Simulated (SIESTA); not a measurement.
SIESTA run on the (100) slab of SnO2 (cut from a parent of space group no. 136; 12 atoms in the cell): relaxation of the atoms.

Computed with SIESTA with GGA PBE, numerical atomic orbitals TZP, PseudoDojo PBE standard norm-conserving potentials (rewritten from UPF to PSML).

The change in words: 12 atoms deep slab; MD.TypeOfRun: default → FIRE; MD.Steps: default → 40; MD.MaxForceTol: default → 0.02 eV/Ang. Reference geometry:
```
SnO2
1.0
    4.72578     0.00000     0.00000
    0.00000     3.18043     0.00000
    0.00000     0.00000    18.18709
Sn O
2 4
Direct
  0.00000   0.00000   0.56496
  0.50000   0.50000   0.43504
  0.30700   0.00000   0.38489
  0.19300   0.50000   0.51481
  0.80700   0.50000   0.61511
  0.69300   0.00000   0.48519
```

Reference input (self-consistent single point, DFT, GGA PBE, numerical atomic orbitals TZP, PseudoDojo PBE standard norm-conserving potentials (rewritten from UPF to PSML)): XC.functional = GGA; XC.authors = PBE; potentials = PseudoDojo PBE standard; PAO.BasisSize = TZP; PAO.EnergyShift = 0.01 Ry; MeshCutoff = 300 Ry; kgrid.MonkhorstPack = 3 4 1; OccupationFunction = FD; ElectronicTemperature = 116.05 K; MaxSCFIterations = 150; SCF.Mixer.Method = Pulay; SCF.Mixer.Weight = 0.1. This run's input differs from it in these lines:

```diff
@@ -4,3 +4,3 @@
 
-NumberOfAtoms                6
+NumberOfAtoms                12
 NumberOfSpecies              2
@@ -14,3 +14,3 @@
      0.000000000    6.010141659    0.000000000
-     0.000000000    0.000000000   34.368613435
+     0.000000000    0.000000000   43.299092493
 %endblock LatticeVectors
@@ -18,8 +18,14 @@
 %block AtomicCoordinatesAndAtomicSpecies
-     0.000000000    0.000000000   10.274994859  1
-     2.362890000    1.590215000    7.912092141  1
-     1.450814460    0.000000000    6.999991541  2
-     0.912075540    1.590215000    9.362894258  2
-     3.813704460    1.590215000   11.187095459  2
-     3.274965540    0.000000000    8.824192742  2
+     0.000000000    0.000000000   10.274988998  1
+     2.362890000    1.590215000    7.912096908  1
+     1.450814460    0.000000000    7.000003376  2
+     0.912075540    1.590215000    9.362895467  2
+     3.813704460    1.590215000   11.187082530  2
+     3.274965540    0.000000000    8.824213352  2
+     0.000000000    0.000000000   15.000796092  1
+     2.362890000    1.590215000   12.637904002  1
+     1.450814460    0.000000000   11.725810470  2
+     0.912075540    1.590215000   14.088679648  2
+     3.813704460    1.590215000   15.912889624  2
+     3.274965540    0.000000000   13.549997533  2
 %endblock AtomicCoordinatesAndAtomicSpecies
@@ -45,2 +51,5 @@
 Diag.ParallelOverK           true
+MD.TypeOfRun                 FIRE
+MD.Steps                     40
+MD.MaxForceTol               0.02 eV/Ang
 WriteForces                  true
```

The program printed (abridged):

```
        iscf     Eharris(eV)        E_KS(eV)     FreeEng(eV)     dDmax    Ef(eV) dHmax(eV)
   scf:    1   -12122.409184   -12158.953978   -12158.953978  1.727947 -5.949718  9.442463
   scf:    2   -12171.717388   -12165.709388   -12165.709388  0.048307 -5.940807  6.291707
   scf:    3   -12175.441922   -12172.839652   -12172.839652  0.126616 -5.403736  2.087923
   scf:    4   -12172.978582   -12172.913316   -12172.913316  0.004764 -5.411574  2.097227
   scf:    5   -12170.801562   -12172.435901   -12172.435901  0.066104 -5.861422  3.726043
   [... 10 lines left out ...]
   scf:   16   -12173.267740   -12173.267740   -12173.267740  0.000079 -6.400510  0.000483
   scf:   17   -12173.267740   -12173.267740   -12173.267740  0.000012 -6.400387  0.000284
   scf:   18   -12173.267740   -12173.267740   -12173.267740  0.000021 -6.400211  0.000059
   scf:   19   -12173.267740   -12173.267740   -12173.267740  0.000002 -6.400215  0.000036
SCF Convergence by DM+H criterion
max |DM_out - DM_in|         :     0.0000022000
max |H_out - H_in|      (eV) :     0.0000356479
SCF cycle converged after 19 iterations

Using DM_out to compute the final energy and forces

siesta: E_KS(eV) =           -12173.2677

siesta: E_KS - E_eggbox =    -12173.2677

siesta: Atomic forces (eV/Ang):
     1    0.356261    0.000000    0.045921
   [... lines left out ...]
outcell: Cell volume (Ang**3)        :    344.3811
        iscf     Eharris(eV)        E_KS(eV)     FreeEng(eV)     dDmax    Ef(eV) dHmax(eV)
siesta: FreeEng =    -12174.145149
   [... lines left out ...]
siesta:     10    0.047802   -0.000000   -0.070462
siesta:     11   -0.012883    0.000000   -0.067835
siesta:     12   -0.058911   -0.000000   -0.016432
siesta: ----------------------------------------
siesta:    Tot    0.021747   -0.000002   -0.000001

siesta: Stress tensor (static) (eV/Ang**3):
siesta:    -0.006177    0.000000   -0.000000
siesta:     0.000000   -0.000793    0.000000
siesta:    -0.000000    0.000000    0.000394

siesta: Cell volume =        344.381068 Ang**3

siesta: Pressure (static):
siesta:                Solid            Molecule  Units
siesta:           0.00002388          0.00002955  Ry/Bohr**3
siesta:           0.00219213          0.00271356  eV/Ang**3
siesta:           3.51217737          4.34759841  kBar

siesta: Electric dipole (a.u.)  =   -0.000000   -0.000000   -0.000000
siesta: Electric dipole (Debye) =   -0.000000   -0.000000   -0.000000
```

The relaxation ended unconverged. 

The starting cell has typed, rounded lattice constants, without a prior relaxation at this level. The slab is cut from that crystal, and its faces start unrelaxed. Its lattice was rescaled by up to half a per cent. Values carry the incompleteness of an atom-centred basis.

Cost on one core of a shared machine: roughly 30 min.
